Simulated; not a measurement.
GaP (R3m), r2SCAN with spin-orbit coupling, rigid bands: Condition of this run: biaxial stress in (111) of 2.8 GPa (compression positive) (the target of the relaxation). band gap 1.69 eV, N_c = 4.98e19 cm⁻³ and N_v = 1.11e19 cm⁻³ at 300 K, conductivity masses of 0.349 mₑ (electrons) and 0.417 mₑ (holes), both averaged over directions. Take k_BT = 0.02585 eV.

Task: What thermal injection velocity √(2k_BT/πm) limits a ballistic channel?

Result: 9.11e6 cm/s for electrons and 8.33e6 cm/s for holes, a ratio of √(m_h/m_e) = 1.09, for dilute carriers with the averaged masses. The stress makes both masses anisotropic, so in a real channel the velocities depend on its direction: electrons are the faster along [111], holes in the (111) plane.

Task: Find the intrinsic carrier density and the intrinsic Fermi level.

Result: n_i = √(N_c N_v) exp(−E_g/2k_BT) = 2.35e19 × exp(−32.69) = 1.5e5 cm⁻³. The level lies (k_BT/2) ln(N_v/N_c) = -19 meV from mid-gap (positive towards the conduction band). Each 0.1 eV added to the gap lowers n_i by a factor of 6.9.

Task: A film of it is 5 nm thick. Estimate the confinement energies in an infinite well.

Result: ħ²π²/(2m t²) = 0.376 eV·nm²/(m/mₑ × t²) gives 43.1 meV for electrons and 36.1 meV for holes, so the gap would widen to about 1.77 eV. Finite barriers and nonparabolic bands lower this, and with several valleys or bands the heaviest mass along the normal sets the lowest level, not this average.

Rigid, parabolic bands with the computed gap; masses take one relaxation time for all states. Geometry: cell and atoms relaxed with PBEsol.
